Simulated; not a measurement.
**Lattice constant a of TiSi2 (model structure, started from the AlB2 type, P6/mmm, No. 191, 3 atoms in the cell) at several levels of theory**

No measured value is used here. The relaxations ended in two different cell shapes: c is 2.54 Å with PBEsol and 2.53 Å with PBE-D3(BJ), but 3.22 Å with r²SCAN and 3.20 Å with r²SCAN+rVV10. The large step in a between these pairs goes with the change of shape and is no plain shift of one and the same structure. Whether each level also has a minimum at the other shape was not tested.

```csv
level (code),value (Å)
PBEsol,4.331
PBE-D3(BJ),4.302
r²SCAN,3.972
r²SCAN+rVV10,3.974
```

The crystal itself was run without spin with r²SCAN, r²SCAN+rVV10; a magnetic state was not tried in these runs. PBEsol, PBE-D3(BJ), r²SCAN, r²SCAN+rVV10: the run has no spin polarisation, so it can have missed a magnetic state. PBE-D3(BJ): a distance lies near a switch of the dispersion term, which can move the cell. Cutoffs differ between the levels. The program's density-functional and Hartree–Fock values are scalar-relativistic unless marked +SOC, with PAW data made under PBE.

A model structure was made by putting elements into a prototype or built by hand; it is no filed structure, need not be a known phase, and can be a saddle point held by its symmetry.

The program is an electronic-structure code.
